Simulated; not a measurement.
The parent structure is SnO$_{2}$ (space group P4_2/nmc, No. 137; a = 3.558 Å, c = 5.403 Å; a hypothetical phase, not in the database extracts checked).

Levels (PAW): PBEsol (420 eV, without spin-orbit coupling); HSE06 (420 eV, without spin-orbit coupling).

The geometry is relaxed with PBEsol.

```
Property           Value
---------------  -------
PBEsol band gap  0.93 eV
```

Q: Predict the band gap from HSE06.

A: The band gap goes up by 1.534 eV (0.93 eV → 2.47 eV).

Single points use the geometry relaxed with PBEsol. HSE06 gaps are upper bounds (no full band path). Whether these cells are dynamically stable was not tested. No dispersion term is included in the PBEsol runs.
